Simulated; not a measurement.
The reference is Cs2AgBiBr6 (space group Fm-3m, No. 225).

```
CELL_PARAMETERS angstrom
      0.00000     5.73955     5.73955
      5.73955     0.00000     5.73955
      5.73955     5.73955     0.00000
ATOMIC_POSITIONS crystal
  Bi 0.00000 0.00000 0.00000
  Ag 0.50000 0.50000 0.50000
  Cs 0.25000 0.25000 0.25000
  Cs 0.75000 0.75000 0.75000
  Br 0.25134 0.74866 0.25134
  Br 0.25134 0.74866 0.74866
  Br 0.74866 0.25134 0.74866
  Br 0.74866 0.25134 0.25134
  Br 0.25134 0.25134 0.74866
  Br 0.74866 0.74866 0.25134
```

Cartesian axes are those of the cell as printed.

Calculations: Kohn–Sham DFT with the PBE functional, run with PAW and 420 eV plane waves, without spin-orbit coupling.

Strains are applied to the cell and any free atomic positions relax.

One change was made to it. Results:

```csv
quantity,base,after
hole mass,"0.21 mₑ along k, 0.82 mₑ across (at X)","0.21 mₑ along x, 0.68 mₑ along y, 0.96 mₑ along z (at X)"
smallest direct gap,2.30 eV,2.29 eV
band gap,1.33 eV,1.32 eV
largest internal atomic displacement,–,0.015 Å
```

### Question
Which change produced these results?
A. uniaxial strain ε_zz = +3.00 %
B. uniaxial strain ε_zz = +2.25 %
C. uniaxial strain ε_zz = +0.75 %

### Answer
C, uniaxial strain ε_zz = +0.75 %. For comparison, the hole mass in the other runs: uniaxial strain ε_zz = +3.00 % gives 0.22 mₑ along x, 0.48 mₑ along y, 1.6 mₑ along z (at X); uniaxial strain ε_zz = +2.25 % gives 0.21 mₑ along x, 0.53 mₑ along y, 1.3 mₑ along z (at X).

Spin-orbit coupling, missing from the scalar runs, can matter with Bi. Effective masses come from finite differences of ±0.01 Å⁻¹. Along k means along the line from Γ to the band edge. Stability against distortions was not tested.
